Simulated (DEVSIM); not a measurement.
System: Cr/Ta2O5/p-In0.53Ga0.47As capacitor, at 300 K.

| layer (left to right) | material | thickness (nm) | Na (cm⁻³) |
|---|---|---|---|
| 1 | Ta2O5 | 9.90 | - |
| 2 | In0.53Ga0.47As | 3400 | 2.8e16 |

Metal gate on the left, work function 4.5 eV. Fixed charge at the semiconductor interface 2.6e11 cm⁻² (in units of +e); no interface traps.

The device is made up for the run: typed textbook-type constants, with dimensions and the other settings drawn at random. Values at 300 K.

```csv
parameter,Ta2O5,In0.53Ga0.47As
gap (eV),4.4,0.74
affinity (eV),3.3,4.51
permittivity,24,13.9
Nc (cm⁻³),-,2.1e17
Nv (cm⁻³),-,7.7e18
```

Model (solved in DEVSIM): 1D Poisson equation in equilibrium, Boltzmann statistics, complete ionisation; no quantum confinement or tunnelling. Metal contacts follow the ideal Schottky-Mott rule: no Fermi-level pinning, no interface dipoles.

Q: Tabulate band edges, carrier densities and field at -0.3 V on the gate.

A: Energies count from the Fermi level of the right contact; mesh points crowd at the junctions.

| x (μm) | Ec (eV) | Ev (eV) | n (cm⁻³) | p (cm⁻³) | field (V/cm) |
|---|---|---|---|---|---|
| 0.000 | 1.500 | -2.900 | < 1e2 | < 1e2 | 6200 |
| 0.001312 | 1.501 | -2.899 | < 1e2 | < 1e2 | 6200 |
| 0.003614 | 1.502 | -2.898 | < 1e2 | < 1e2 | 6200 |
| 0.007029 | 1.504 | -2.896 | < 1e2 | < 1e2 | 6200 |
| 0.009452 | 1.506 | -2.894 | < 1e2 | < 1e2 | 6200 |
| 0.01060 | 0.299 | -0.441 | 2.0e12 | 3.0e11 | 44000 |
| 0.01294 | 0.310 | -0.430 | 1.3e12 | 4.5e11 | 43000 |
| 0.02076 | 0.342 | -0.398 | 3.7e11 | 1.6e12 | 41000 |
| 0.03585 | 0.400 | -0.340 | 4.1e10 | 1.5e13 | 35000 |
| 0.06986 | 0.498 | -0.242 | 9.0e8 | 6.7e14 | 23000 |
| 0.1420 | 0.584 | -0.156 | 3.3e7 | 1.8e16 | 3900 |
| 0.4027 | 0.595 | -0.145 | 2.1e7 | 2.8e16 | ≈ 0 |
| 0.8674 | 0.595 | -0.145 | 2.1e7 | 2.8e16 | ≈ 0 |
| 1.874 | 0.595 | -0.145 | 2.1e7 | 2.8e16 | ≈ 0 |
| 2.891 | 0.595 | -0.145 | 2.1e7 | 2.8e16 | ≈ 0 |
| 3.173 | 0.595 | -0.145 | 2.1e7 | 2.8e16 | ≈ 0 |
| 3.305 | 0.595 | -0.145 | 2.1e7 | 2.8e16 | ≈ 0 |
| 3.364 | 0.595 | -0.145 | 2.1e7 | 2.8e16 | ≈ 0 |
| 3.395 | 0.595 | -0.145 | 2.1e7 | 2.8e16 | ≈ 0 |
| 3.404 | 0.595 | -0.145 | 2.1e7 | 2.8e16 | ≈ 0 |
| 3.408 | 0.595 | -0.145 | 2.1e7 | 2.8e16 | ≈ 0 |
| 3.410 | 0.595 | -0.145 | 2.1e7 | 2.8e16 | ≈ 0 |
